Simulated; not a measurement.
The reference is YLuO3 in the cubic perovskite structure (space group Pm-3m, No. 221; a = 4.224 Å; a hypothetical phase, not in the database extracts checked). Lu sits on the A site at the cube corners, Y on the B site at the body centre, inside the octahedron of O atoms at the face centres. Axes: x, y, z lie along the cube axes.

All numbers come from PBEsol/PAW, without spin-orbit coupling.

A first run, uniaxial strain ε_zz = −2.14 %, gives secant values C11 ≈ 370 GPa and C12 ≈ 46 GPa from its stress. A second run applies isotropic strain +1.57 %.

What does linear elasticity predict for the bulk modulus −ΔP/(ΔV/V₀) in the second run, and what does the run give?

Linear elasticity: (C11 + 2 C12)/3 = 150 GPa. The run gives 120 GPa; any difference comes from nonlinear terms at these strains and numerical noise.

Whether these cells are dynamically stable was not tested. Many cubic perovskites are stable only at high temperature; tilts and polar distortions were not tested.
